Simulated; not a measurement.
CsCl-type PdIn, treated with PBE (PAW).

A relaxed, unreconstructed slab of the (110) face has 12 atoms, two equal faces of 15.462 Å² each and an energy of -75428.6391 eV. A bulk cell of 4 atoms with the same orientation and in-plane k mesh has -25143.3479 eV. Energies are extrapolated to zero smearing.

Settings: plane-wave cutoff 500 eV, 16×12×1 k mesh (along the axes of the cell as run), Fermi–Dirac smearing 0.1 eV, scalar-relativistic PAW data made under PBE.

Worked out: γ = (E_slab − N E_bulk per atom)/2A = [-75428.6391 − 12 × (-25143.3479/4)]/(2 × 15.462) = 0.0454 eV/Å². With 16.022 J/m² per eV/Å² this is 0.73 J/m², or 0.70 eV per surface cell and face.
